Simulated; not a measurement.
## GeTe: pressure series

The parent structure is GeTe (space group R3m, No. 160; a = 4.2266 Å, c = 10.9198 Å (hexagonal axes)).

Cell and atoms are relaxed at each pressure.

The values are results of PBE, PAW, 420 eV (no spin-orbit coupling), not measurements.

Notes on the quantities. band gap: an upper bound: an edge found on the path is not a true extremum; the base alone.

```
variant           band gap      density  shortest interatomic distance
----------------  --------  -----------  -----------------------------
base               0.62 eV   5.90 g/cm³                        2.852 Å
pressure 3 GPa     0.49 eV   6.37 g/cm³                        2.837 Å
pressure 7 GPa     0.18 eV   6.82 g/cm³                        2.821 Å
pressure 15 GPa       zero   7.49 g/cm³                        2.810 Å
pressure 30 GPa       zero   8.43 g/cm³                        2.701 Å
pressure 50 GPa       zero   9.36 g/cm³                        2.609 Å
pressure 75 GPa       zero  10.23 g/cm³                        2.533 Å
pressure 100 GPa      zero  10.95 g/cm³                        2.476 Å
```

A case with no gap was solved on a k-mesh chosen for an insulator, which is coarse for it. Spin-orbit coupling, missing from the scalar runs, can matter with Te. Load acts through the strain it causes; cell and atoms are relaxed under it. Whether these cells are dynamically stable was not tested. No other phases were tried under pressure. The final runs are not spin-polarised. Along this pressure series the structure jumps between pressure 7 GPa and pressure 15 GPa; cells beyond that are another form of it. A zero or small gap of GeTe under pressure 7 GPa can be the functional's error rather than a property of the material.
